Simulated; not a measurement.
The reference is Mg2Ge in the anti-fluorite structure (space group Fm-3m, No. 225; a = 6.421 Å). Axes: x, y, z lie along the cube axes.

Computed with plane-wave PAW DFT at the PBE level (unnamed code 420 eV), no SOC.

For the base:

```
Property                         Result
-----------------------------  --------
Shortest interatomic distance   2.780 Å
Pressure                       0.00 GPa
```

Modification: biaxial strain −1.25 %, plane normal [111], relaxed out of plane (Cartesian); in-plane vectors clamped, the third vector and the atoms free.

**Question.** How does this affect the shortest interatomic distance?

**Answer.** The shortest interatomic distance shrinks by 0.027 Å to 2.753 Å.

**Question.** How does this affect the energy relative to the base?

**Answer.** The energy goes up by 2.6 meV/atom.

**Question.** What happens to the pressure?

**Answer.** The pressure (mean of the normal stresses, compression positive) goes from zero to 1.03 GPa.

Stability against distortions was not tested.
